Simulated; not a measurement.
Amorphous cells of 8 compositions: the gap between the highest filled and lowest empty level at the zone centre, by PBE and by a single point of HSE06 on the same geometry (PBE, scalar-relativistic without spin-orbit coupling (plane waves to 420 eV, PAW); exact exchange cut at the cells' faces). The networks come from melt-quench runs on the CHGNet potential at compositions and starting densities chosen by hand, with anions pushed apart in the CHGNet dynamics, and DFT then relaxed them. The cells are small and were quenched far faster than real films, so single cells scatter. Defect or tail levels can set these gaps. The rows are the first to finish with both values and no moments.

```csv
cell,PBE gap x (eV),HSE06 gap y (eV)
"A (Si24O51Sb2, 2.45 g/cm3)",1.17,2.59
"B (Ti20O41Ag2, 3.81 g/cm3)",2.37,3.87
"C (Ti20O41Ba, 3.74 g/cm3)",2.70,4.19
"D (Ti20O41Be, 3.57 g/cm3)",2.73,withheld
"E (Si24O53Ta2, 2.65 g/cm3)",3.03,4.63
"F (Si24O51Sc2, 2.28 g/cm3)",3.12,5.08
"G (Si24O53Nb2, 2.40 g/cm3)",3.69,5.29
"H (Si24O53P2, 2.21 g/cm3)",4.14,5.92
```

Problem. Fit a straight line through the 7 full rows and predict the withheld value for D (Ti20O41Be, 3.57 g/cm3).

Solution. Means: x = 2.889, y = 4.510. Slope = Σ(Δx Δy) / Σ(Δx²) = 6.23 / 5.54 = 1.12; the r.m.s. residual is 0.135. Prediction: 4.510 + 1.12 × (2.73 − 2.889) = 4.33. The run gave 4.29, 0.04 below the line.
